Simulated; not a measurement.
# Migration barriers: interstitial H in BeS (F-43m), charge state +1

Consider interstitial H in BeS (F-43m), charge state +1. Method: PBE, PAW (plane waves to 420 eV).

Settings: 64 host sites, the relaxed PBE lattice, a 2×2×2 k-point mesh shifted by half a step, smearing 0.01 eV, spin-restricted, no image-charge correction. No zero-point or tunnelling terms. The charge state is imposed; whether it is stable for some Fermi level was not computed. Sites that were not tried may lie lower.

```json
[
 {"Route": "several atoms move together, H the farthest", "Start site over the lowest site run (eV)": "0.00", "Hop (Å)": "1.75", "Forward barrier (eV)": "0.36", "Backward barrier (eV)": "0.36", "Neighbours at the start": "Be at 1.85; S at 1.35 Å", "Neighbours at the saddle": "Be at 1.61; 2 S at 1.68 Å", "Saddle order": "not checked, on a symmetry element"}
]
```

Paths come from nudged elastic bands with a climbing image.  A band can be held on a symmetry element, so unchecked saddle points there may be too high. A further band (several atoms move together, H the farthest, 2.92 Å) gave 0.36 eV forward on its own sampling, 0.36 eV above the lowest site run, but a shoulder points to a second hump between its images, so it is not taken as a result.

The whole set of runs took roughly 2.7 core-hours.
